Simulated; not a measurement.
The starting structures come from a database of crystals and need not be the phases stable at ambient conditions.

By LDA and PBEsol, the system below comes out a metal.

Given:

```yaml
crystal:
  lattice:
    - [4.50369, 0.00000, 0.00000]
    - [0.00000, 4.50369, 0.00000]
    - [0.00000, 0.00000, 4.50369]
  atoms:
    - { symbol: Si, position: [0.34683, 0.84683, 0.34683] }
    - { symbol: Si, position: [0.15317, 0.15317, 0.84683] }
    - { symbol: Si, position: [0.84683, 0.65317, 0.65317] }
    - { symbol: Si, position: [0.65317, 0.34683, 0.15317] }
    - { symbol: Ni, position: [0.64950, 0.14950, 0.64950] }
    - { symbol: Ni, position: [0.85050, 0.85050, 0.14950] }
    - { symbol: Ni, position: [0.14950, 0.35050, 0.35050] }
    - { symbol: Ni, position: [0.35050, 0.64950, 0.85050] }
```

Space group of this cell: P2_13. The cell is taken as given; by PBEsol its mean pressure is -4.6 GPa.

G/A is the ballistic (Sharvin) conductance per area of the bulk crystal, averaged over 0.1 eV about the Fermi level. The current runs along the normal of the first two printed vectors, the (001) plane. All runs by the program, plane waves and PAW, without spin-orbit coupling; the base is PBEsol.

```json
[
 {"run": "base", "mean pressure (GPa)": "-4.6", "G/A, both spins (10¹⁵ S/m²)": "0.34"},
 {"run": "all lengths scaled by 0.98", "mean pressure (GPa)": "8.0", "G/A, both spins (10¹⁵ S/m²)": "0.34"},
 {"run": "lda in place of pbesol", "mean pressure (GPa)": "-9.4", "G/A, both spins (10¹⁵ S/m²)": "?"},
 {"run": "lengths across the current scaled by 1.02, ions clamped", "mean pressure (GPa)": "-11.0", "G/A, both spins (10¹⁵ S/m²)": "0.32"},
 {"run": "lengths along the current scaled by 0.97, ions clamped", "mean pressure (GPa)": "1.5", "G/A, both spins (10¹⁵ S/m²)": "0.34"}
]
```

Question: Some entries are withheld; supply them.

Answer: 
- lda in place of pbesol, G/A, both spins (10¹⁵ S/m²): 0.33 (0.333 against the base's 0.335, so practically unchanged)
